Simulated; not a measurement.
BN (zinc blende, F-43m): three-phonon plus isotope scattering at 300 K, which omits the four-phonon, boundary and defect scattering of a real crystal, from the program (plane waves, PAW) with several functionals, beside measured values. Phonon and k meshes: PBE 8×8×8 / 16×16×16; r2SCAN 8×8×8 / 16×16×16. Dynamical quadrupoles are not included in the interpolation of the phonons between the solved wave vectors. Unless called populations, κ holds the coherence term between modes besides the Boltzmann populations. Scattering mesh 23×23×23. Misses against the measured value stand in brackets.

| quantity | PBE | r2SCAN | measured |
|---|---|---|---|
| lattice thermal conductivity (W/(m K)) | 758 (0 %) | 784 (+3 %) | 760 |

Static volumes: r2SCAN 5.88, PBE 5.95 Å³/atom. The lattice thermal conductivity is lower at the larger volume, that of PBE. Both lie near the measured value listed, but measurements on cubic BN differ between samples by more than the two functionals do, and better crystals conduct more, so this value does not rank them.

These misses include the errors of the vibrational approximation and the meshes, which were not separated from the functional's, so the close agreement may owe something to cancellation.

Measured values: Cormac Toher, Corey Oses, Jose J. Plata et al., Physical Review Materials (2017), arXiv:1611.05714.

The PAW data sets were generated under PBE and serve the other functionals too.

The program is a code for electronic structure.
